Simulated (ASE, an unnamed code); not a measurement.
One thermal frame of ZnCu, cell Zn27Cu27, brought to this temperature after a much hotter stage, at a temperature that wasn't checked against the liquidus, so perhaps supercooled [in the CHGNet run: it was liquid; mean temperature 1213 K (target 1260 K); density 6.95 g/cm³, volume +20 % from the start crystal's], 1260 K, computed in the unnamed code (plane waves, PAW) at several levels on the same positions and k-sampling (one point, (1/4, 1/4, 1/4)); no spin polarisation or spin-orbit coupling.

The frame comes from MD with CHGNet (ASE). The base level is PBE (cutoff 420 eV), whose static pressure on this k-sampling is 0.9 GPa. On the run's last frame a denser k-mesh moved the forces by 0.069 eV/Å rms, the static pressure by 0.14 GPa and the free energy by 6 meV/atom, which is about how far such values are converged. That check is the base level's. Differences between levels on one k-sampling err less than the absolute values. Cutoffs of the other levels: 500 eV for r2SCAN, the files' default (420 eV for most) otherwise. Volume per atom 15.40 Å³.

| level | static pressure less the base's (GPa) | rms force change from the base (eV/Å) | cost |
|---|---|---|---|
| PBE | 0 | 0 | (base) |
| r2SCAN | -4.2 | 0.08 | roughly 6 core-minutes |

The unnamed code is a first-principles code.
